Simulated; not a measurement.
System: SiO2 (within 0.1 Å of C222₁, No. 20, 12 atoms in the cell; start mp-972808; a measured phase of this formula has another space group). Method: HSE06 (PAW).

Settings: plane-wave cutoff 460 eV, 6×4×6 k mesh (along the axes of the cell as run), Fermi–Dirac smearing 0.01 eV, scalar-relativistic PAW data made under PBE.

Cell (relaxed with PBEsol):

Space group C222₁ (No. 20); a = 4.988 Å, b = 8.839 Å, c = 8.321 Å, α = 90.00°, β = 90.00°, γ = 90.00°

```csv
atom,site,symmetry,x,y,z
Si,8c,1,0.4210,0.1642,0.0627
O,8c,1,0.1770,0.2836,0.0435
O,4b,.2.,0.0000,0.6552,0.2500
O,4a,2..,0.3217,0.0000,0.0000
```
(The calculation used a cell of 12 atoms; values per cell refer to that cell.)

Problem. Estimate the band gap and smallest direct gap on the k points sampled that the calculation returns.

Solution. 
- band gap = 7.38 eV (on the SCF k mesh) (indirect)
- smallest direct gap on the k points sampled = 7.41 eV

Note: cell and atoms aren't relaxed at this level (largest force component 0.21 eV/Å, pressure -2.3 GPa).

Computed values are for the static lattice.

Cost on a shared machine: very roughly 22 core-minutes.

A start named mp-… is a Materials Project structure, which need not be a measured phase.

The program is a first-principles code.
